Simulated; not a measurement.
# What uniaxial strain ε_zz = −5.44 % does to MgF2

Base system: MgF$_{2}$ (space group Pa-3, No. 205; a = 4.954 Å; a cell from a computed database, its experimental status unchecked). Axes: x, y, z lie along the cube axes.

Now apply this change: uniaxial strain ε_zz = −5.44 %, all other strain components held at zero, atoms relaxed at fixed cell.

The values are results of PBEsol, without spin-orbit coupling, not measurements. Γ-centred 6×6×6 mesh, Fermi–Dirac width 0.05 eV.

| quantity | base | changed | shift |
|---|---|---|---|
| shortest interatomic distance | 2.023 Å | 1.971 Å | -0.052 Å |
| energy relative to the base (free energy F) | 0 meV/atom | +19 meV/atom | +19 meV/atom |
| pressure (mean of the normal stresses, compression positive) | 0.00 GPa | 6.83 GPa | +6.83 GPa |
| band gap | 6.82 eV | 7.06 eV | +0.247 eV |
| gap character | direct at Γ | direct at Γ | – |
| valence-band top at Γ (three highest levels, from the VBM) | 0.00, 0.00, 0.00 eV | 0.00, -0.17, -0.21 eV | – |
| stress (xx, yy, zz, yz, xz, xy; compression positive) | – | (4.47, 4.64, 11.38, 0.00, 0.00, 0.00) GPa | – |

Final structure:

```
CELL_PARAMETERS angstrom
      4.95368     0.00000     0.00000
      0.00000     4.95368     0.00000
      0.00000     0.00000     4.68420
ATOMIC_POSITIONS crystal
  Mg 0.00000 0.50000 0.50000
  Mg 0.50000 0.50000 0.00000
  Mg 0.50000 0.00000 0.50000
  Mg 0.00000 0.00000 0.00000
  F  0.33876 0.15662 0.84713
  F  0.66124 0.84338 0.15287
  F  0.16124 0.84338 0.34713
  F  0.83876 0.15662 0.65287
  F  0.83876 0.34338 0.15287
  F  0.16124 0.65662 0.84713
  F  0.66124 0.65662 0.65287
  F  0.33876 0.34338 0.34713
```

Stability against distortions was not tested. Labels are those of the standard path for the cell's own space group.
